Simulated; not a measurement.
## SiSe2: point defects

The parent structure is a 12-atom supercell of SiSe$_{2}$ (space group Ibam, No. 72; a = 6.615 Å, b = 11.269 Å, c = 5.933 Å; made of chains) at its relaxed geometry.

One neutral defect a cell, atoms relaxed at fixed cell.

Level of theory: PBE, without spin-orbit coupling.

| variant | pressure | largest displacement of a host atom from its site in the perfect cell |
|---|---|---|
| perfect supercell | 0.0 GPa | – |
| Si vacancy | -1.2 GPa | 0.29 Å |
| Se interstitial (started 2.69 Å from the nearest host atom), unshaken start | 0.3 GPa | 1.50 Å |
| Pb on a Se site | -0.2 GPa | 0.91 Å |
| Si on a Se site (antisite), unshaken start | -0.1 GPa | 0.1 Å |

Other spin states of the defects were not ruled out. The cell is small, so the values are those of an ordered compound at a high defect concentration; dilute-limit values will differ. The defect cells had no symmetry (P1), so none was imposed on the relaxation; the vacancy and the Pb substitution also started slightly shaken. Seeded moments were not kept for Se interstitial (started 2.69 Å from the nearest host atom), Pb on a Se site and Si on a Se site (antisite). No dispersion term is included, though the crystal is made of layers, chains or molecules, so its spacings can come out too wide.
